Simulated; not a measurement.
The reference is MgSe in the rock salt structure (space group Fm-3m, No. 225; a = 5.508 Å). Axes: x, y, z lie along the cube axes.

Computed with PBE (PAW; 420 eV plane waves; no spin-orbit coupling), earlier PAW set.

Before the change:

| Property | Value |
|---|---|
| Pressure | 0.00 GPa |
| Band gap | 1.77 eV |
| Electron mass | 0.48 mₑ along k, 0.24 mₑ across (at X) |

One thing is altered: the cell is stretched by 0.85 % along z with no lateral relaxation, atoms relaxed at fixed cell.

Task: How does this affect the pressure?

Result: The pressure (mean of the normal stresses, compression positive) goes from zero to -0.50 GPa.

Task: Estimate the effect on the band gap.

Result: The band gap falls by 0.05 eV, from 1.77 eV to 1.72 eV.

Task: What does the calculation give for the electron mass after the change?

Result: The electron mass changes from 0.48 mₑ along k, 0.24 mₑ across (at X) to 0.47 mₑ along k, 0.24 mₑ across (at X).

The cells carry an imposed strain or load. Masses are band curvatures over ±0.01 Å⁻¹ around the edge. Along k means along the line from Γ to the band edge. Whether these cells are dynamically stable was not tested.
